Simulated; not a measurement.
Start from YOF (space group P4/nmm, No. 129; a cell from a computed database, its experimental status unchecked).

```
YOF
1.0
    3.81086     0.00000     0.00000
    0.00000     3.81086     0.00000
    0.00000     0.00000     5.42129
Y O F
2 2 2
Direct
  0.50000   0.00000   0.71138
  0.00000   0.50000   0.28862
  0.00000   0.00000   0.50000
  0.50000   0.50000   0.50000
  0.50000   0.50000   0.00000
  0.00000   0.00000   0.00000
```

Level of theory: plane-wave PAW DFT at the PBEsol level (unnamed code 420 eV), no spin-orbit coupling.

Base values:

The gap character is indirect, A–Z (53 % along) → Γ.

Now apply this change: 0.787 holes added to each cell, a density of 1.0×10^22 cm⁻³, with a uniform compensating background at fixed cell and a 300 K Fermi–Dirac width.

Question: What happens to the Fermi level from band edge, gap character and largest internal atomic displacement?

Answer: The Fermi level relative to the doped band's edge (positive inside the band; to 0.05 eV) amounts to +0.15 eV; the gap character becomes indirect, A–Z (53 % along) → M (base: indirect, A–Z (53 % along) → Γ); the largest internal atomic displacement is 0.110 Å.

Charged cell with a jellium background: band edges are those of the host's band count, energies are not comparable with the neutral cell, and many-body gap narrowing is missing. The run was not spin-polarised, so a magnetic state of the holes was not tested, nor was stability against distortions.
